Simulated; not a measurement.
## C on the 1x1 (0001) surface of hcp Ti, one in a 2x1 cell, started at the site 'hollow Ti-Ti-Ti'

Computed with PBE (plane waves to 420 eV, PAW).

Set-up: 9 atoms, 6.8 Å thick at the start under the adsorbate (thin: gaps and levels are the slab's own); mesh 6x12x1; 0.1 eV smearing; dipole correction on; 4 atoms held, the rest relaxed; held to the start's symmetry, so lower structures may exist; no spin, no spin-orbit, no U, no dispersion correction. At the end it is bonded to 3 Ti. In PBE this state lies 0.17 eV over the lowest of the starts that converged ('hollow Ti-Ti-Ti over Ti at depth 2.2 Å').

| Item | Value |
|---|---|
| adsorption energy against an atom of graphite | 0.62 eV |
| work function of the top face | 5.33 eV |
| change of the work function | 0.93 eV |
| change of the step from the bottom to the top vacuum level, against the clean slab | 0.94 eV |
| energy released by relaxation | 2.30 eV |
| height of the binding atom over the mean of the host atoms within 0.3 Å of the top one | 0.902 Å |
| nearest host atoms of the binding atom (periodic images counted) | three Ti at 1.93 Å |
| largest move of a host atom | 0.24 Å |
| cost | about 6 core-minutes (a rough figure) |

A negative adsorption energy means that the adsorbate is more stable on the surface than in its reference.
